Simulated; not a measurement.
Starting structure for a constructed model of the (110) surface of bcc Nb, a cell of two sites (a+b, b-a) layer of Te, one a cell, on the site that continues the host's stacking (bottom of the slab: a bare face, its two planes held).

```
CELL_PARAMETERS angstrom
      1.91155     2.70334     0.00000
     -3.82309     2.70334     0.00000
      0.00000     0.00000    30.50000
ATOMIC_POSITIONS crystal
  Nb 0.50000 0.00000 0.26436
  Nb 0.00000 0.50000 0.26436
  Nb 0.00000 0.00000 0.34112
  Nb 0.50000 0.50000 0.34112
  Nb 0.50000 0.00000 0.41788
  Nb 0.00000 0.50000 0.41788
  Nb 0.00000 0.00000 0.49464
  Nb 0.50000 0.50000 0.49464
  Nb 0.50000 0.00000 0.57140
  Nb 0.00000 0.50000 0.57140
  Nb 0.00000 0.00000 0.64816
  Nb 0.50000 0.50000 0.64816
  Te 0.50000 0.00000 0.73564
```

Calculation: PBE (plane waves to 420 eV, PAW).

Model: 13-atom slab, 14.4 Å thick at the start, 11x8x1 mesh, Fermi-Dirac 0.1 eV, dipole correction, 4 atoms held, the rest relaxed; symmetry of the start imposed; no spin, no spin-orbit, no U. Held atoms (counted from 1): 1, 2, 3, 4.

Which atoms move most when this structure relaxes, how far, and what energy is gained?

the energy falls by 0.62 eV. It is one candidate, not shown to be the stable structure of the face. Moves over a fifth of the largest (Å, atoms counted from 1):

```tsv
atom	Δx	Δy	Δz
Te13	0.00	0.00	-0.52
```

Path of the relaxation:

```tsv
step	E − E_final (eV)	largest force component (eV/Å)
1	0.623	2.047
2	0.195	1.282
3	0.048	0.776
4	0.033	0.774
5	0.002	0.156
6	0.000	0.012
7	0.000	0.012
```
